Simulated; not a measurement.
## Cubic perovskite RbZnF3

Computed with PBEsol+SOC (PAW).

Numerical settings: plane-wave cutoff 520 eV, 8×8×8 k mesh, Fermi–Dirac smearing 0.01 eV, PAW data made under PBE.

Cell: measured lattice: a = 4.122 Å, b = 4.122 Å, c = 4.122 Å, α = 90.00°, β = 90.00°, γ = 90.00°.

```
Quantity                                                  Value
-------------------------------------------  ------------------
band gap                                     3.68 eV (indirect)
smallest direct gap on the k points sampled             5.04 eV
```

Note: cell and atoms aren't relaxed at this level (pressure -0.9 GPa).

Cost on a shared machine: about 60 core-seconds (a rough figure).
